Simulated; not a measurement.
KMgH3 (Pm-3m, No. 221; start mp-23737): band gap by level of theory

No measured value is used here.

```tsv
level (code)	value (eV)	cell (Å³/atom)
PBEsol	2.36	12.57
G0W0@PBEsol	4.70 ± 0.003 (indirect)	12.58
G0W0@PBEsol+SOC	4.70 ± 0.003	12.58
```

Computed values are for a static lattice.  A ± on a computed value is a rough bar: the spread of its extrapolation, a floor set from checks against published values, or a statistical error. PBEsol: the gap is read on the k mesh or supercell of the run alone and can be too large. PBEsol: the relaxation could not lower the start's symmetry, so the cell can be a saddle point above a distorted one. Values are at the PBEsol cell; PBEsol at the level's own relaxed cell. The program's density-functional and Hartree–Fock values are scalar-relativistic unless marked +SOC, with PAW data made under PBE.

A start named mp-… is a Materials Project structure, which can be a computed phase never made.

The program is a code for electronic structure.
